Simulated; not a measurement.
Surface energy of the (31-40) surface of hcp Tl in its 1x1 cell, outermost plane spacing 0.57 Å in the ideal cut, worked from total energies, which count from the potentials' own zero.

Level of theory: PBE (plane waves to 420 eV, PAW).

Model: 26-atom slab, 10.9 Å thick at the start, 7x3x1 mesh, Fermi-Dirac 0.1 eV, dipole correction, all atoms relaxed; symmetry of the start imposed; no spin, no spin-orbit, no U.

```json
[
 {"quantity": "slab, Tl26", "value": "-297545.4590 eV"},
 {"quantity": "bulk cell, Tl2, on the slab's in-plane mesh", "value": "-22888.3040 eV"},
 {"quantity": "area of one face", "value": "73.133 Å²"}
]
```

**Question.** What surface energy follows, as the mean over the slab's two faces?

**Answer.** the slab holds N = 13 bulk cells, so E(slab) − N·E(bulk) = 2.492 eV (from unrounded energies, so the last digit can differ from the table's). Divided by 2A = 146.27 Å² this is 17.0 meV/Å², and with 1 eV/Å² = 16.02 J/m², γ = 0.27 J/m².
